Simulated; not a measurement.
Structure of amorphous Ta16O46H2 on rock-salt TaN (001) (periodic cell): Atoms 1 to 64 are the crystal's; the lateral cell is the crystal's, and c was relaxed. No test for moments was run.

```xyz
128
Lattice="8.8344 0.0000 0.0000 0.0000 8.8344 0.0000 0.0000 0.0000 19.9470" Properties=species:S:1:pos:R:3 pbc="T T T"
N      2.3231     2.0076     0.4633
N      0.0440     8.6439     0.0894
N      2.2023     6.4732     0.3618
N      0.0869     4.2539     0.3690
N      6.7835     2.0968     0.1344
N      4.4621     8.6956     0.4381
N      6.6740     6.4946     0.3982
N      4.5418     4.2608     0.4033
N      2.3902     8.5881     2.5434
N      8.8103     2.1678     2.5939
N      2.3791     4.1599     2.4280
N      8.7949     6.5501     2.5068
N      6.7917     8.6360     2.5190
N      4.3767     2.1826     2.6560
N      6.7813     4.2604     2.4268
N      4.3389     6.6404     2.5705
N      2.3531     2.2819     4.8291
N      8.7953     8.6664     4.6215
N      2.3436     6.6696     4.7786
N      8.7431     4.2693     4.7917
N      6.7568     2.1602     4.6992
N      4.3489     8.7024     4.8012
N      6.7476     6.5906     4.8245
N      4.2944     4.3023     4.8500
N      2.2858     8.8206     6.8430
N      8.7554     2.1365     7.1454
N      2.2069     4.4102     6.8789
N      0.0309     6.5868     7.1756
N      6.6741     8.7737     6.9833
N      4.3375     2.2011     7.2476
N      6.6266     4.3763     6.9470
N      4.4923     6.6177     6.8314
Ta     0.0807     1.9354     0.3186
Ta     2.1760     8.6826     0.5223
Ta     0.0278     6.5426     0.1669
Ta     2.2153     4.3176     0.3198
Ta     4.6324     2.0782     0.4018
Ta     6.7000     8.7731     0.2981
Ta     4.5078     6.4355     0.4754
Ta     6.6945     4.2173     0.1962
Ta     0.1268     8.7555     2.3834
Ta     2.1617     1.9666     2.6413
Ta     0.1759     4.3684     2.5814
Ta     2.1513     6.3715     2.6022
Ta     4.6102     0.0198     2.5940
Ta     6.6088     2.0439     2.4134
Ta     4.5627     4.3817     2.6251
Ta     6.5537     6.4474     2.6049
Ta     0.1176     2.0516     4.8727
Ta     2.1242     0.0863     4.6731
Ta     0.0978     6.4880     4.8761
Ta     2.1235     4.4455     4.6164
Ta     4.5276     2.1092     4.9428
Ta     6.5934     8.8128     4.7417
Ta     4.5480     6.4921     4.6721
Ta     6.5268     4.3696     4.7035
Ta     0.0266     8.7609     6.8970
Ta     2.1941     2.1194     7.0115
Ta     0.0270     4.4279     6.9882
Ta     2.1189     6.5699     6.8751
Ta     4.5400     0.1023     6.8808
Ta     6.5066     2.1714     6.9872
Ta     4.4711     4.2862     6.9879
Ta     6.7650     6.5530     7.0204
Ta     1.5354     7.9528    10.2320
Ta     6.5206     2.6657    14.5969
Ta     5.6985     0.6325    16.7536
Ta     0.3481     5.0312    12.1106
Ta     3.6188     3.1746    16.9590
Ta     7.6245     5.4228    16.8222
Ta     8.7777     2.3071     9.4093
Ta     6.7714     7.5026    13.6037
Ta     3.7234     6.0026    12.6126
Ta     3.3556     2.8485    12.2272
Ta     4.6065     6.5874     9.6074
Ta     5.7979     1.1360    10.8262
Ta     4.1550     6.5907    16.6587
Ta     1.1178     7.4985    14.9511
Ta     0.0103     1.4626    12.6125
Ta     0.3678     2.1215    16.4457
O      4.8829     2.1913    15.5544
O      1.8222     2.2137     8.9974
O      7.1833     1.9741    16.4584
O      7.6108     5.8675    12.7083
O      4.2628     4.0539    13.3158
O      6.7597     4.3804    15.0943
O      3.2872     7.3235    11.1307
O      4.5510     2.8169    10.5179
O      2.6773     7.0711     8.8206
O      4.3597     1.2519    12.2452
O      1.4256     0.6430    11.3066
O      2.2362     2.4653    15.9927
O      6.7843     2.2029    12.7159
O      5.0477     6.6516    13.8895
O      6.4101     0.0448    14.9374
O      8.2530     6.7033    15.2189
O      5.1078     5.7739    11.2526
O      0.0190     3.3122    11.3453
O      4.9817     8.7807     9.5890
O      0.3844     1.9299    18.2747
O      0.8646     0.2777    15.8626
O      6.7145     4.4234    18.2000
O      6.0685     6.5786    16.5317
O      6.4934     8.7220    18.2550
O      2.6390     3.9641    18.3665
O      8.6793     8.5323    13.3494
O      6.2678     8.3808    12.0590
O      0.3604     8.7831     8.9270
O      1.7778     2.2735    13.0695
O      4.1130     4.7384    16.0822
O      0.5610     6.5358    10.9050
O      8.6241     6.3367    18.1739
O      2.3543     7.1123    13.4848
O      8.6961     4.1559     8.9524
O      2.4269     4.6904    11.6870
O      4.0936     8.5092    16.3827
O      2.1814     6.6489    16.2009
O      4.1534     6.4982    18.4559
O      4.6389     1.9132    18.1192
O      6.7282     2.0908     9.0313
O      8.4988     2.2472    14.4255
O      4.2839     4.8064     8.9141
O      0.9940     4.8926    13.8970
O      7.8557     1.1076    10.8622
O      0.1473     4.0918    16.3813
O      6.3888     6.6225     8.9393
H      0.5795     4.5191    14.7241
H      4.5547     3.5608     9.8304
```

Computed with PBE, scalar-relativistic without spin-orbit coupling (plane waves to 420 eV, PAW).

The film was packed at random, melted and quenched on the CHGNet potential while the crystal's atoms were held, annealed with the faces free, and all was then relaxed with DFT. O and N atoms were pushed apart under 1.9 Å during the dynamics, to hinder bonds among them. The hot cell started wider than the set density and was brought back towards it in steps. It is the lowest in DFT energy of 8 quenches. It is a model cell: composition and starting density were chosen by hand. No dispersion term was used.

Bonds are counted up to N-N 1.70 Å, N-Ta 2.54 Å, N-O 1.64 Å, N-H 1.22 Å, Ta-Ta 3.12 Å, Ta-O 2.50 Å, Ta-H 2.21 Å, O-O 1.58 Å, O-H 1.16 Å, H-H 0.90 Å. Two cations that share two anions don't count as bonded, nor two that share one unless they lie closer than Ta-Ta 3.04 Å.

Problem. Which bonds join crystal and film, and how many per nm² of interface (two interfaces a cell)?

Solution. Ta-O: 14 (9.0 per nm²), N-Ta: 1 (0.6 per nm²).

Problem. Give the coordination and bond lengths of the film's atoms.

Solution. 
- Mean coordination of Ta by anions = 5.75 (7 with 5, 6 with 6, 3 with 7)
- Mean coordination of O = 2.33 (31 with 2, 15 with 3)
- Mean coordination of H = 1.00 (2 with 1)
- Mean Ta-O bond = 2.012 Å (spread 0.133 Å)
- Mean O-H bond = 1.005 Å (spread 0.008 Å, 2 counted)
- Bond angle at Ta = mean 103.9°, spread 28.7°
- Bond angle at O = mean 125.2°, spread 18.5°
